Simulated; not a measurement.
MgSe, response to strain

Start from MgSe in the rock salt structure (space group Fm-3m, No. 225; a = 5.472 Å). Axes: x, y, z lie along the cube axes.

Strains are applied to the cell and any free atomic positions relax.

The values are results of plane-wave PAW DFT at the r2SCAN level (unnamed code 500 eV), without spin-orbit coupling, not measurements.

Candidates:
(a) uniaxial strain ε_zz = +0.50 %
(b) uniaxial strain ε_zz = +3.00 %
(c) uniaxial strain ε_zz = +2.50 %
(d) uniaxial strain ε_zz = +2.00 %
(e) uniaxial strain ε_zz = +1.00 %

Before the change:

```
Quantity    Value
--------  -------
Band gap  2.48 eV
```

Question: Order them by band gap, lowest first.

Answer: (b) uniaxial strain ε_zz = +3.00 % (2.30 eV), (c) uniaxial strain ε_zz = +2.50 % (2.32 eV), (d) uniaxial strain ε_zz = +2.00 % (2.35 eV), (e) uniaxial strain ε_zz = +1.00 % (2.41 eV), (a) uniaxial strain ε_zz = +0.50 % (2.44 eV)

No phonon test of stability was made.
